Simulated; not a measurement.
Start of a relaxation of Zn0.25Cd0.75S (wurtzite type, (0001) cell of 16 atoms) strained to CdS (held in plane at the lattice of CdS; the alloy is one fixed pattern in a 16-atom cell, repeated, and so ordered):

```
CELL_PARAMETERS angstrom
      8.39258     0.00000     0.00000
     -4.19629     7.26819     0.00000
      0.00000     0.00000     6.59456
ATOMIC_POSITIONS crystal
  Cd 0.16667 0.33333 0.00000
  Zn 0.16667 0.83333 0.00000
  Cd 0.66667 0.33333 0.00000
  Cd 0.66667 0.83333 0.00000
  S  0.16667 0.33333 0.37600
  S  0.16667 0.83333 0.37600
  S  0.66667 0.33333 0.37600
  S  0.66667 0.83333 0.37600
  Cd 0.33333 0.16667 0.50000
  Zn 0.33333 0.66667 0.50000
  Cd 0.83333 0.16667 0.50000
  Cd 0.83333 0.66667 0.50000
  S  0.33333 0.16667 0.87600
  S  0.33333 0.66667 0.87600
  S  0.83333 0.16667 0.87600
  S  0.83333 0.66667 0.87600
```

These are PBE (plane waves to 420 eV, PAW) values and carry that method's errors. Scalar-relativistic, without spin–orbit coupling. Its k-point mesh 4×4×5, Fermi–Dirac width 0.01 eV.

Held fixed: cell quantities a, b, angles; free forces relaxed under 0.015 eV/Å.

Task: What does it relax into, and how much energy is released?

Result: The energy falls by 0.579 eV, and the end has space group Cmc2_1, which the start had and the run cannot lower.

```
CELL_PARAMETERS angstrom
      8.39258     0.00000     0.00000
     -4.19629     7.26819     0.00000
      0.00000     0.00000     6.56586
ATOMIC_POSITIONS crystal
  Cd 0.17141 0.34024 0.99616
  Zn 0.16928 0.83072 0.99834
  Cd 0.66585 0.33415 0.99204
  Cd 0.65976 0.82859 0.99616
  S  0.17797 0.35263 0.38846
  S  0.17634 0.82366 0.36177
  S  0.66543 0.33457 0.38261
  S  0.64737 0.82203 0.38846
  Cd 0.32859 0.15976 0.49616
  Zn 0.33072 0.66928 0.49834
  Cd 0.83415 0.16585 0.49204
  Cd 0.84024 0.67141 0.49616
  S  0.32203 0.14737 0.88846
  S  0.32366 0.67634 0.86177
  S  0.83457 0.16543 0.88261
  S  0.85263 0.67797 0.88846
```
